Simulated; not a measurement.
CdS (F-43m), PBEsol with spin-orbit coupling, rigid bands run with an electronic-structure code: Condition of this run: hydrostatic pressure -2 GPa (the target of the relaxation). band gap 0.93 eV, N_c = 9.95e17 cm⁻³ and N_v = 5.98e19 cm⁻³ at 300 K, conductivity masses of 0.122 mₑ (electrons) and 0.983 mₑ (holes). Take k_BT = 0.02585 eV.

### Question
Find the intrinsic carrier density and the intrinsic Fermi level.

### Answer
n_i = √(N_c N_v) exp(−E_g/2k_BT) = 7.71e18 × exp(−17.99) = 1.2e11 cm⁻³. The level lies (k_BT/2) ln(N_v/N_c) = 53 meV from mid-gap (positive towards the conduction band). Each 0.1 eV added to the gap lowers n_i by a factor of 6.9.

### Question
What thermal injection velocity √(2k_BT/πm) limits a ballistic channel?

### Answer
1.54e7 cm/s for electrons and 5.43e6 cm/s for holes, a ratio of √(m_h/m_e) = 2.84, for dilute carriers.

Rigid, parabolic bands with the computed gap; masses take one relaxation time for all states.
